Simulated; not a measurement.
```xyz
12
Lattice="4.6965 0.0000 0.0000 0.0000 6.6248 0.0000 0.0000 0.0000 14.1629" Properties=species:S:1:pos:R:3 pbc="T T T"
Sn     0.0000     0.0341     0.0000
Sn     2.3482     1.6403     0.0000
Cd     2.3482     3.1871     2.3113
Te     0.0000     4.9499     2.3717
Cd     0.0000     0.0530     4.7268
Te     2.3482     1.6924     4.7651
Cd     2.3482     3.3616     7.0815
Te     0.0000     5.0105     7.0815
Cd     0.0000     0.0530     9.4362
Te     2.3482     1.6924     9.3978
Cd     2.3482     3.1871    11.8517
Te     0.0000     4.9499    11.7913
```

The numbers are results of PBE (plane waves to 420 eV, PAW), not measurements. No spin–orbit coupling; with elements this heavy it can move edges by tenths of an eV. Its k-point mesh 7×5×2, Fermi–Dirac width 0.01 eV.

Question: This cell holds two materials in layers. Name them, and give its gap.

Answer: A (110) superlattice of 1 layers of Sn and 5 of CdTe (both in the zinc blende type), in-plane lattice that of InSb; the cell holds Sn2Cd5Te5; the substrate's cell, relaxed on its own mesh, departs from cubic by 0.3 %.
* **strain of bulk Sn held on this lattice, in plane and along the normal**: -0.25 and -0.50 %, then +0.45 %
* **strain of bulk CdTe held on this lattice, in plane and along the normal**: +0.37 and +0.11 %, then -0.18 %
* **PBE gap of the superlattice over the mesh and listed points off it**: 0.16 eV
